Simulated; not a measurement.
```yaml
crystal:
  lattice:
    - [-0.00117, -0.10646, 5.89705]
    - [7.56227, -0.02327, -0.00269]
    - [-3.80153, 6.47695, -0.12075]
  atoms:
    - { symbol: Si, position: [0.38369, 0.22845, 0.82853] }
    - { symbol: Si, position: [0.88664, 0.22676, 0.82049] }
    - { symbol: Si, position: [0.14100, 0.78396, 0.17968] }
    - { symbol: Si, position: [0.63211, 0.76546, 0.16235] }
    - { symbol: Si, position: [0.12536, 0.40731, 0.23810] }
    - { symbol: C, position: [0.69387, 0.42717, 0.20223] }
    - { symbol: Si, position: [0.37361, 0.58412, 0.75206] }
    - { symbol: Si, position: [0.87698, 0.59453, 0.76919] }
    - { symbol: C, position: [0.28679, 0.22139, 0.44142] }
    - { symbol: Si, position: [0.84667, 0.17277, 0.39274] }
    - { symbol: Si, position: [0.13196, 0.82659, 0.59727] }
    - { symbol: Si, position: [0.63214, 0.81267, 0.58470] }
    - { symbol: N, position: [0.35581, 0.31541, 0.65173] }
    - { symbol: N, position: [0.86606, 0.33223, 0.66329] }
    - { symbol: N, position: [0.14356, 0.67010, 0.33288] }
    - { symbol: N, position: [0.63920, 0.62680, 0.30556] }
    - { symbol: N, position: [0.39031, 0.96347, 0.67200] }
    - { symbol: N, position: [0.87975, 0.96202, 0.66730] }
    - { symbol: N, position: [0.12374, 0.05452, 0.34429] }
    - { symbol: N, position: [0.63086, 0.01196, 0.33227] }
    - { symbol: N, position: [0.13961, 0.28930, 0.97004] }
    - { symbol: N, position: [0.64478, 0.31060, 0.98511] }
    - { symbol: N, position: [0.37612, 0.68888, 0.02022] }
    - { symbol: N, position: [0.88682, 0.69844, 0.03260] }
    - { symbol: N, position: [0.31710, 0.34133, 0.36525] }
    - { symbol: N, position: [0.84856, 0.34459, 0.28492] }
    - { symbol: N, position: [0.12102, 0.67300, 0.70406] }
    - { symbol: N, position: [0.62587, 0.66615, 0.69975] }
```

Levels used, each named beside its values: PBE (plane waves to 420 eV, PAW); HSE06 (plane waves to 420 eV, PAW). Geometries and values that name no level are of the first. No spin–orbit coupling; PBE gaps are too small against experiment. Its k-point mesh 4×4×4, Fermi–Dirac width 0.01 eV. HSE06 ran on meshes of its own (3×3×3); its edges and gaps are taken over the mesh and over extra points off it, mostly where PBE has its edges.

Task: Give the composition and order of this alloy cell, and its volume, bond lengths and gap.

Result: A 28-atom cell of (Si,C)3N4 started in the beta-Si3N4 type structure, site fractions Si 0.833, C 0.167, short-range order -0.05 in the first shell of the mixed sites (0 is random, a negative value favours unlike neighbours), space group P1 at the end.
The volume per atom comes out as 10.29 Å³, the N–Si bonds is 1.750 Å on average, from 1.638 to 1.848 (40) and the C–N bonds is 1.388 Å on average, from 1.310 to 1.438 (6). The check of the structure type is not passed: over a tenth of the atoms count other neighbours than the ideal type within 1.2 times their shortest bond (scaled by covalent radii), so no mixing enthalpy is given and the PBE gap over the mesh and listed points off it is 1.75 eV. The HSE06 gap (3×3×3 mesh) is 3.03 eV.
